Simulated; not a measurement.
## ZnSe in the zinc blende structure (space group F-43m, No. 216)

```yaml
crystal:
  lattice:
    - [0.00000, 2.86651, 2.86651]
    - [2.86651, 0.00000, 2.86651]
    - [2.86651, 2.86651, 0.00000]
  atoms:
    - { symbol: Se, position: [0.75000, 0.75000, 0.75000] }
    - { symbol: Zn, position: [0.00000, 0.00000, 0.00000] }
```

Method: DFT with PBE, PAW potentials and a 420 eV plane-wave cutoff, scalar-relativistic without spin-orbit coupling, earlier PAW set. Settings: 10×10×10 k-points, 0.05 eV Fermi–Dirac smearing.

| Item | Value |
|---|---|
| Volume per atom | 23.55 Å³ |
| Density | 5.09 g/cm³ |
| Band gap | 1.15 eV, direct at Γ |
| Electron mass (principal values) | 0.089 mₑ |
| Hole mass (degenerate bands, along [100]) | 0.094, 0.63, 0.63 mₑ |
| Lowest conduction-band minima above the VBM | Γ 1.15 eV; L along ⟨111⟩ 2.48 eV |
| Total energy | -4394.774 eV/atom (σ→0; compares only within this code and set-up) |

Effective masses come from finite differences of ±0.01 Å⁻¹. One number stands for values within 4 % of each other. Stability against distortions was not tested.
